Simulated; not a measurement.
Input for Pd-slab alone, frozen as in the stack:

Input:
```yaml
crystal:
  lattice:
    - [5.554768717, 0.0, 0.0]
    - [-2.777384358, 4.810570821, 0.0]
    - [0.0, 0.0, 27.838]
  atoms:
    - { symbol: Pd, position: [0.157135951, 0.33331046, 0.420069345] }
    - { symbol: Pd, position: [0.176174509, 0.842864049, 0.420069345] }
    - { symbol: Pd, position: [0.666666667, 0.333333333, 0.42036008] }
    - { symbol: Pd, position: [0.66668954, 0.823825491, 0.420069345] }
    - { symbol: Pd, position: [0.0, 0.0, 0.501767674] }
    - { symbol: Pd, position: [0.000384715, 0.504618769, 0.501604713] }
    - { symbol: Pd, position: [0.504234053, -0.000384715, 0.501604713] }
    - { symbol: Pd, position: [0.495381231, 0.495765947, 0.501604713] }
    - { symbol: Pd, position: [0.833333333, 0.166666667, 0.581495331] }
    - { symbol: Pd, position: [0.833333333, 0.666666667, 0.581495331] }
    - { symbol: Pd, position: [0.333333333, 0.166666667, 0.581495331] }
    - { symbol: Pd, position: [0.333333333, 0.666666667, 0.581429742] }
    - { symbol: Pd, position: [0.166666667, 0.333333333, 0.66265856] }
    - { symbol: Pd, position: [0.166666667, 0.833333333, 0.66265856] }
    - { symbol: Pd, position: [0.666666667, 0.333333333, 0.662650296] }
    - { symbol: Pd, position: [0.666666667, 0.833333333, 0.66265856] }
  symmetry: { detect: true }
basis:
  ecutwfc: 420
  ecutrho_ratio: 4
  xc_grid: 2
kpoints:
  mp_grid: { grid: [9, 9, 1] }
hamiltonian:
  xc: pbe
  dispersion: d3bj
  pseudopotentials: { kind: paw }
scf:
  n_extra_bands: 39
  occupations: { method: fermi_dirac, width: 0.05 }
output:
  forces: true
  eigenvalues: true
efield:
  axis: 3
  dipole_correction: true
```

These are PBE+D3(BJ) (plane waves to 420 eV, PAW) values and carry that method's errors. Spin–orbit coupling is left out. Its k-point mesh 9×9×1, Fermi–Dirac width 0.05 eV. A dipole correction is on.

Problem. Write the closing report of this run, without the band table and long remarks, to eight decimals at most.

Solution. 
```
SCF converged after 11 iterations
Free energy (F): -111569.064199 eV
Harris-Foulkes:  -111569.064199 eV  (|F-HF|=3.05e-8)
Internal energy: -111568.735318 eV  (E = F + TS)
E sigma→0 (E₀):  -111568.899759 eV
Entropy (-TS):   -0.328881 eV (-20.555 meV/atom)
Fermi energy:    2.686120 eV
Dipole field:    D = 0.000103 V/Å  (p = 0.000424 e·Å, saw-weighted, corrected)
Work function:   Φ+ = 5.2581 eV   Φ− = 5.2609 eV
Levels:          The Fermi level and band energies are counted from a zero that moves with the ramp; work functions are not
--- Per-component energies (eV) ---
  E_band       = -7033.454820
  E_kinetic    = 8211.667256
  E_local      = -638852.304206  (includes V_loc(G=0)·N_el)
  E_nonlocal   = 3479.734389
  E_hartree    = 314388.295164
  E_xc         = -2689.761368
  E_vxc        = -3373.128074  (∫ρ·V_xc dr)
  E_paw        = -60006.934747  (= ΣΔE_a)
  E_vpaw       = -5275.967295  (= ΣTr[D̂ρ^β])
  E_aug_tail   = 0.003270  (compensation charges beyond the density's cutoff)
  E_efield     = 0.000000  (sawtooth field / dipole correction)
  E_vefield    = -0.000097  (∫n·V_field dr)
  E_ewald      = 263908.408003
  E_disp       = -7.843079  (pairwise vdW)
  E_smearing   = -0.328881  (= −TS)
  E_closure    = 0.000000  (closes the sum)
  Σ components = -111569.064199   (vs F -111569.064199, Δ=0.00e0)
--- Forces (eV/Å), atoms counted from 1 ---
  atom   1  Pd     0.26785259    -0.00742014     0.08564062
  atom   2  Pd    -0.14035233    -0.22825707     0.08564062
  atom   3  Pd     0.00000000     0.00000000     0.05069811
  atom   4  Pd    -0.12750026     0.23567722     0.08564062
  atom   5  Pd    0.00000000     0.00000000    -0.10413460
  atom   6  Pd     0.04099152    -0.11288527    -0.05232456
  atom   7  Pd    -0.11825728     0.02094294    -0.05232456
  atom   8  Pd     0.07726575     0.09194234    -0.05232456
  atom   9  Pd     0.00968322     0.03112435     0.01468443
  atom  10  Pd    -0.03179609    -0.00717626     0.01468443
  atom  11  Pd     0.02211287    -0.02394809     0.01468443
  atom  12  Pd     0.00000000    0.00000000     0.02839971
  atom  13  Pd    -0.00392607     0.00295105    -0.03033491
  atom  14  Pd     0.00451872     0.00192455    -0.03033491
  atom  15  Pd    0.00000000     0.00000000    -0.02789201
  atom  16  Pd    -0.00059265    -0.00487560    -0.03033491
  max |Σ_I F_I| component: 6.80e-5 eV/Å
```

Cost: roughly 5 core-minutes.
